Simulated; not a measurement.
## Cs2SnI6: pressure series

Start from Cs2SnI6 (space group Fm-3m, No. 225; a = 11.5502 Å).

Cell and atoms are relaxed at each pressure.

All numbers come from PBEsol/PAW, no SOC.

```tsv
P (GPa)	V (Å³/atom)
0.31	41.766
0.71	40.658
1.50	38.992
2.98	36.818
5.01	34.769
7.51	32.940
10.01	31.539
```

A third-order Birch–Murnaghan fit to these points gives V₀ = 42.69 Å³/atom, B₀ = 12 GPa and B₀′ = 6.7. At pressure 10 GPa the volume is 73.9 % of V₀.

Load acts through the strain it causes; cell and atoms are relaxed under it. Stability against distortions was not tested. Competing high-pressure phases were not computed. The final runs are not spin-polarised.
